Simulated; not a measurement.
A bare Nb wire along [100], 21 atoms a period, off equilibrium:

```
CELL_PARAMETERS angstrom
     21.00000     0.00000     0.00000
      0.00000    21.00000     0.00000
      0.00000     0.00000     3.31000
ATOMIC_POSITIONS crystal
  Nb 0.26357 0.42119 0.50000
  Nb 0.26357 0.57881 0.50000
  Nb 0.34238 0.34238 0.00000
  Nb 0.34238 0.50000 0.00000
  Nb 0.34238 0.65762 0.00000
  Nb 0.42119 0.26357 0.50000
  Nb 0.42119 0.42119 0.50000
  Nb 0.42119 0.57881 0.50000
  Nb 0.42119 0.73643 0.50000
  Nb 0.50000 0.34238 0.00000
  Nb 0.50000 0.50000 0.00000
  Nb 0.50000 0.65762 0.00000
  Nb 0.57881 0.26357 0.50000
  Nb 0.57881 0.42119 0.50000
  Nb 0.57881 0.57881 0.50000
  Nb 0.57881 0.73643 0.50000
  Nb 0.65762 0.34238 0.00000
  Nb 0.65762 0.50000 0.00000
  Nb 0.65762 0.65762 0.00000
  Nb 0.73643 0.42119 0.50000
  Nb 0.73643 0.57881 0.50000
```

Calculation: PBE (plane waves to 420 eV, PAW). Mesh 1×1×20. No spin polarisation, so a magnetic state wasn't tested. Periodic along z alone, with about 11 Å of vacuum beside it. An idealised model, cut from the bulk lattice. Values not marked SOC lack spin–orbit coupling. Fermi–Dirac width 0.05 eV.

Question: What forces act on the atoms (eV/Å, in the order given)?

Answer: 
```
atom      Fx      Fy     Fz
----  ------  ------  -----
Nb1    1.516   0.313  0.000
Nb2    1.516  -0.313  0.000
Nb3    0.062   0.062  0.000
Nb4   -0.777   0.000  0.000
Nb5    0.062  -0.062  0.000
Nb6    0.313   1.516  0.000
Nb7   -0.450  -0.450  0.000
Nb8   -0.450   0.450  0.000
Nb9    0.313  -1.516  0.000
Nb10   0.000  -0.777  0.000
Nb11   0.000   0.000  0.000
Nb12   0.000   0.777  0.000
Nb13  -0.313   1.516  0.000
Nb14   0.450  -0.450  0.000
Nb15   0.450   0.450  0.000
Nb16  -0.313  -1.516  0.000
Nb17  -0.062   0.062  0.000
Nb18   0.777   0.000  0.000
Nb19  -0.062  -0.062  0.000
Nb20  -1.516   0.313  0.000
Nb21  -1.516  -0.313  0.000
```
